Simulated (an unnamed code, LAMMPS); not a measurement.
**Crystalline Si, 1000 atoms, one frame of classical dynamics at 200 K, cell scaled from the potential's lattice parameter to the PBE one and held**

Cell 27.35 × 27.35 × 27.35 Å, Si1000, 1000 atoms. Prepared with modified Tersoff potential of Kumagai et al. (Si.tersoff.mod) run with LAMMPS: 30 ps at 200 K at fixed volume, last frame. 

These are PBE, support functions at accuracy medium on the grid of 420 eV (PAW; the unnamed code) values and carry that method's errors.

Basis: localised support functions (accuracy medium) on a full density matrix. k-points: zone centre alone; occupations: Fermi-Dirac, 0.017 eV; spin polarisation not allowed. No spin-orbit coupling.

| Item | Result |
|---|---|
| energy of this one frame (with the electrons' smearing term) over the static perfect crystal, per atom | 17 meV/atom |
| Kohn-Sham gap of the cell on its k-mesh | 0.56 eV |
| coordination (neighbours within 2.800 Å) | 100.0 % 4-fold |
| Si-Si bonds, mean ± spread | 2.370 ± 0.036 Å |
| bond angles, mean ± spread | 109.4° ± 2.1° |
| pressure (static part) | 0.13 GPa |
| cost of the final run | around 60 core-minutes (rough), 12 SCF iterations, 19 GiB |
